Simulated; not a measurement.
ZnSe under load (space group F-43m), PBEsol with spin-orbit coupling, rigid bands run with an electronic-structure code. Condition of this run: hydrostatic pressure 10 GPa (the target of the relaxation). Band gap 1.60 eV, N_c = 1.05e18 cm⁻³ and N_v = 2.01e19 cm⁻³ at 300 K, conductivity masses of 0.122 mₑ (electrons) and 0.561 mₑ (holes). Take k_BT = 0.02585 eV.

### Question
What thermal injection velocity √(2k_BT/πm) limits a ballistic channel?

### Answer
1.54e7 cm/s for electrons and 7.18e6 cm/s for holes, a ratio of √(m_h/m_e) = 2.14, for dilute carriers.

### Question
Find the intrinsic carrier density and the intrinsic Fermi level.

### Answer
n_i = √(N_c N_v) exp(−E_g/2k_BT) = 4.59e18 × exp(−30.95) = 1.7e5 cm⁻³. The level lies (k_BT/2) ln(N_v/N_c) = 38 meV from mid-gap (positive towards the conduction band). Each 0.1 eV added to the gap lowers n_i by a factor of 6.9.

### Question
A film of it is 8 nm thick. Estimate the confinement energies in an infinite well.

### Answer
ħ²π²/(2m t²) = 0.376 eV·nm²/(m/mₑ × t²) gives 48.2 meV for electrons and 10.5 meV for holes, so the gap would widen to about 1.66 eV. Finite barriers and nonparabolic bands lower this, and with several valleys or bands the heaviest mass along the normal sets the lowest level, not this average.

Rigid bands with the computed gap; masses take one relaxation time for all states.
